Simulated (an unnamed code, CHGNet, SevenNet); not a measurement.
## ZnCl2 (I-42d, No. 122): properties by level of theory

| level (code) | equilibrium lattice constant a (Å) | c axis length (Å) |
|---|---|---|
| CHGNet 0.3.0 (CHGNet) | ___ | ___ |
| SevenNet-0 (SevenNet) | ___ | 9.758 |
| SevenNet-l3i5 (SevenNet) | ___ | 9.740 |
| PBE (unnamed code) | ___ | 10.037 |
| PBEsol (unnamed code) | 5.594 | 9.948 |
| PBE-D3(BJ) (unnamed code) | 5.356 | ___ |

### Question
Fill in the missing entries.

### Answer

- CHGNet 0.3.0 (CHGNet), equilibrium lattice constant a (Å): 5.812
- CHGNet 0.3.0 (CHGNet), c axis length (Å): 10.463
- SevenNet-0 (SevenNet), equilibrium lattice constant a (Å): 6.134
- SevenNet-l3i5 (SevenNet), equilibrium lattice constant a (Å): 6.099
- PBE (unnamed code), equilibrium lattice constant a (Å): 5.897
- PBE-D3(BJ) (unnamed code), c axis length (Å): 10.333

The unnamed code's density-functional and Hartree–Fock values are scalar-relativistic unless marked +SOC, with PAW data made under PBE.

Computed values are for the static lattice.
